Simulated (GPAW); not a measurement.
σyy against uniaxial strain in zinc-blende SiC (space group 216): C12 (GPAW, PBEsol)

```
SiC
1.0
    0.00000     2.18294     2.18294
    2.15020     0.00000     2.18294
    2.15020     2.18294     0.00000
Si C
1 1
Cartesian
  0.00000   0.00000   0.00000
  3.22529   3.27441   3.27441
```

Method of the run: PBEsol, GPAW PAW datasets PBEsol (made by gpaw-setup) (plane waves; GPAW). Settings: mode = pw; ecut = 1040 eV; xc = PBEsol; kpts = 14 14 14; mesh shift (steps) = 0 0 0; occupations.name = fermi-dirac; occupations.width = 0.01 eV; nbands = -6; convergence.density = 1e-06 e/electron; convergence.energy = 1e-06 eV/electron; convergence.bands = -4; symmetry.symmorphic = false; symmetry.tolerance = 0.0005; maxiter = 150. The cell above is the first row's. The rows stretch one cube axis (x) by the strain ε and hold the other two. Stress is positive in tension. In all rows fractional positions and the k mesh are held.

| ε (%) | σyy (GPa) |
|---|---|
| -1.5 | -2.08 |
| -1.0 | -1.32 |
| -0.5 | -0.58 |
| 0.0 | 0.12 |
| 0.5 | 0.79 |
| 1.0 | 1.44 |
| 1.5 | 2.05 |
| 2.0 | ? |

Taking a parabola for σyy over the 7 complete rows: Least squares gives σyy = 0.120 + 1.3771·ε - 0.0600·ε². Residuals (row less fit): 0.001, -0.003, 0.004, 0.000, -0.004, 0.003, -0.001; standard error 0.003 (degrees of freedom: 4). The slope at ε = 0, 1.3771 GPa per cent, gives C12 ≈ 100 × 1.3771 = 138 GPa, for the static lattice.

What does the fit predict for σyy at ε = 2.0, and how far is the calculated value from it?

σyy = 0.120 + 1.3771 × 2.0 - 0.0600 × 2.0² = 2.634 GPa. The calculation gives 2.64 GPa, 0.006 GPa above the prediction (0.1 % of the range of σyy in the table). The row lies outside the fitted rows, so this is an extrapolation. From the scatter of the fitted rows alone, a prediction at this place has a standard error of 0.006 GPa, so the miss is 1.0 times that.

Carrying the step between the two nearest rows on in a straight line would have given 2.66, off by 0.02; series whose last step already gives the withheld value aren't shown. The reference cell has the volume at which an earlier scan in this program and functional put its minimum by a fit. This is the 3C polytype. The runs keep the symmetry of the cell, so they don't test it for distortions. The stress tensor gives the unstrained cell a pressure of -0.12 GPa, though its energy is very nearly at the minimum there: this is mostly a numerical offset of the computed stress, not a real pressure. By symmetry this strain leaves no force on the atoms; the largest in the rows is 0.000 eV/Å. Cutoffs and mesh are single choices, not tested for convergence of this quantity. Series with a scatter that would blur these digits, or in which a gap closes, are not shown. Strain series were run only where this level's volume lies within 10 % of a first guess from the measured size.
